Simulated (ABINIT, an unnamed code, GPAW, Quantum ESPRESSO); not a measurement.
**One structure in several programs: BaMgMnO3 (Cm, 6 atoms in the cell)**

Self-consistent single point.

```xyz
6
Lattice="5.8177 -2.1741 0.0000 5.8177 2.1741 0.0000 -1.1415 0.0000 3.5065" Properties=species:S:1:pos:R:3 pbc="T T T"
Ba     9.0747     0.0000     2.2337
Mg     5.7753     0.0000     1.0981
Mn     0.6676     0.0000     3.2773
O      3.8137     0.0000     0.4833
O      0.1092     0.0000     1.1474
O      6.1535     0.0000     3.1563
```
Moments meant for the start (each program seeds them in its own way; μB, in the order of the atoms Ba Mg Mn O O O): 0.0 0.0 4.0 0.0 0.0 0.0.

All programs got the same cell, k-point mesh and kind of occupations, and the same starting moments (in the unnamed code's words: kpoints.mp_grid.grid = 3 3 4; magnetization.spin_polarized = true; scf.occupations.method = fermi_dirac; scf.occupations.width = 0.0037 Ry); potentials, basis and cutoffs are each program's usual ones.

| code | model | pressure (GPa) | largest force (eV/Å) | size of the net moment (μB/atom) | cutoff |
|---|---|---|---|---|---|
| ABINIT | PBEsol, PAW (JTH v2.0 PBE PAW, files made for PBE) | -8.53 | 0.385 | 0.83 | 30 Ha |
| unnamed code | PBEsol, PAW files made with PBE | -9.25 | 0.390 | 0.83 | 30.9 Ry |
| GPAW | PBEsol, GPAW PAW datasets PBEsol (made by gpaw-setup) | – | 0.344 | 0.83 | 900 eV |
| Quantum ESPRESSO | PBEsol, PseudoDojo standard norm-conserving (PBESOL) pseudopotentials | -9.07 | 0.389 | 0.83 | 100 Ry |

Size of the force on each atom (eV/Å):

| code | Ba1 | Mg2 | Mn3 | O4 | O5 | O6 |
|---|---|---|---|---|---|---|
| ABINIT | 0.033 | 0.043 | 0.119 | 0.385 | 0.212 | 0.049 |
| unnamed code | 0.024 | 0.043 | 0.119 | 0.390 | 0.179 | 0.060 |
| GPAW | 0.036 | 0.043 | 0.130 | 0.344 | 0.159 | 0.050 |
| Quantum ESPRESSO | 0.027 | 0.038 | 0.110 | 0.389 | 0.177 | 0.064 |

A dash marks a value that a program does not give, or that is left out as unsure.

The spread over the programs that give each value: pressure within 0.72 GPa; largest force within 0.046 eV/Å; size of the net moment within 0.00 μB/atom.

The starting cell comes from a database of computed structures (which also holds hypothetical and non-ambient phases and stackings), without a prior relaxation at this level. Its lattice was rescaled by a random factor within 2.5 % of one. On the unnamed code's run: With one magnetic atom in the cell only a parallel order is possible. In the base run, with a pressure of about -9 GPa the cell is away from its equilibrium volume at this level.

**Question.** Why do the programs differ, and what cannot be compared?

**Answer.** Differences of this kind can come from the potentials, where these differ, and from what each basis and cutoff leave unconverged. The zero of total energies and Fermi levels follows the potentials and each program's conventions, so they are not compared here. The unnamed code's pressure is given at a fixed set of plane waves, as the other plane-wave codes print theirs; with its correction for the finite basis it is -8.94 GPa (the shift of 0.31 GPa shows how far the cutoff is from converged). The unnamed code's smearing width was typed in Ry to four decimals, so it matches the others to a few per cent. The pressure of GPAW is left out: its cutoff lies under the one at which its stress was checked. Site moments depend on each program's spheres or projections; the total moment of the cell does not.

The unnamed code is a quantum-chemistry and plane-wave program.

Keys are those of the unnamed code.
